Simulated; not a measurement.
Antifluorite Rb2S, treated with PBEsol (PAW).

Settings: plane-wave cutoff 520 eV, 8×8×8 k mesh, Fermi–Dirac smearing 0.01 eV, scalar-relativistic PAW data made under PBE.

Cell (measured lattice):

Rb₂S is modelled in the cubic space group Fm-3m (No. 225), the anti-fluorite structure, Pearson symbol cF12. Lattice parameters: a = b = c = 7.650 Å, α = β = γ = 90.00°. Rb on 8c sees 4 S at 3.312 Å (tetrahedral). S on 4a is coordinated by 8 Rb at 3.312 Å (cubic). (Neighbours: up to the widest gap in distance over summed covalent radii, below 1.35, at either atom; cation-cation and far metal-metal contacts left out.)
(The calculation used a cell of 3 atoms; values per cell refer to that cell.)

Problem. Estimate the band gap and smallest direct gap on the k points sampled that the calculation returns.

Solution. 
* **band gap**: 2.02 eV
* **smallest direct gap on the k points sampled**: 2.46 eV

Note: cell and atoms aren't relaxed at this level.

Spin–orbit coupling is not included.

Computed values are for the static lattice.

Computing time: around 7 core-seconds (rough).
